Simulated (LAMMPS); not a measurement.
Symmetric tilt boundaries about [111] in Al (fcc) at 0 K, each the lowest of many starting structures.

Level of theory: classical force field (static), pair style eam/alloy, file AlCu.eam.alloy, run in LAMMPS.

```
rotation (°)      energy   Σ  excess volume       plane
------------  ----------  --  -------------  ----------
13.2          0.289 J/m²  57         0.21 Å      (7-81)
21.8          0.370 J/m²  21         0.27 Å      (4-51)
27.8          0.418 J/m²  13         0.23 Å      (52-7)
32.2          0.425 J/m²  39         0.30 Å      (5-72)
38.2          0.398 J/m²   7         0.19 Å      (41-5)
50.6          0.402 J/m²  37         0.21 Å  (10 1 -11)
```
